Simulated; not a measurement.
Worked sum: formation energy of the neutral P_Al in AlP (zinc blende, F-43m)

Consider the formation energy of the neutral P_Al in AlP (zinc blende, F-43m). Reaction: P (black phosphorus) + 32 AlP (zinc blende) → cell A + Al (fcc).

A: a supercell of 64 sites of AlP (zinc blende, F-43m) with P on an Al site (4 P at 2.38 Å); spin state with PBE: run without spin.

Method: PAW, neutral cells at 0 K with nuclei at rest, on structures from PBE+D3(BJ). The program runs with its default PAW set. Other levels take these structures. The lattices are those relaxed with PBE+D3(BJ), so at other levels the solids can be strained. Larger cells are relaxed from a start prepared with the learned potential CHGNet till forces fall under 0.03 eV/Å, which some starts already meet. Mesh and cell size may move defect energies by 0.1 eV or more. The value holds for the reservoirs listed; other chemical potentials shift it. Cell A has symmetry P-43m within 0.02 Å and got no random move, so less symmetric positions, which may lie lower, weren't tried.

Total energies of the cells in eV, at zero smearing width. They compare only within one column; the weights balance every element.

```tsv
cell	atoms	weight	RPBE
A: AlP:P_Al	64	+1	-41835.36236
Al (fcc)	1	+1	-540.42815
P (black phosphorus)	4	−1/4	-3035.41483
AlP (zinc blende)	64	−1	-41619.97512
```

RPBE: (-41835.36236) + (-540.42815) − 1/4 × (-3035.41483) − (-41619.97512) = 3.038 eV.

What follows from the RPBE value: The 3.04 eV takes elemental Al and elemental P as reservoirs at once. They can't both be in equilibrium with AlP, since they would react to form it, so this value gives no equilibrium concentration by itself. In P-rich AlP, Al's chemical potential lies below that of fcc Al, and the defect costs less than 3.04 eV; in Al-rich AlP, P's lies below that of black phosphorus, and it costs more.
